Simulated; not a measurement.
Formation energy of the charge states +1 and 0 of B on the Si site + C vacancy in 4H silicon carbide (start: the Si(k) site; C(h) 1.89 Å away; 96-site cell, 2×2×2 shifted sampling) against the Fermi level, Si-rich (Δμ(C) = -0.41 eV, Δμ(Si) = 0.00 eV, Δμ(B) = -0.023 eV, bounded by B4C (Cm); only phases computed here count, gases as isolated molecules at 0 K). Computed with PBE, PAW (plane waves to 420 eV).

Set-up: 96-site cell; 2×2×2 shifted k-points; host gap 2.23 eV; charged states image-corrected; not converged in cell size; flagged in the runs: a host whose relaxation on this sampling wasn't shown to rest.

Left out: charge +2 (carrier in host band states). Negative charges weren't run, so the neutral state may not be the lowest near the conduction band.

```json
[
 {"E_F − E_VBM (eV)": "0.00", "q = +1": "2.26", "q = 0": "3.84"},
 {"E_F − E_VBM (eV)": "0.28", "q = +1": "2.53", "q = 0": "3.84"},
 {"E_F − E_VBM (eV)": "0.56", "q = +1": "2.81", "q = 0": "3.84"},
 {"E_F − E_VBM (eV)": "0.83", "q = +1": "3.09", "q = 0": "3.84"},
 {"E_F − E_VBM (eV)": "1.11", "q = +1": "3.37", "q = 0": "3.84"},
 {"E_F − E_VBM (eV)": "1.39", "q = +1": "3.65", "q = 0": "3.84"},
 {"E_F − E_VBM (eV)": "1.67", "q = +1": "3.92", "q = 0": "3.84"},
 {"E_F − E_VBM (eV)": "1.95", "q = +1": "4.20", "q = 0": "3.84"},
 {"E_F − E_VBM (eV)": "2.23", "q = +1": "4.48", "q = 0": "3.84"}
]
```

Crossings of the lowest lines: (+1/0) at 1.59 eV.
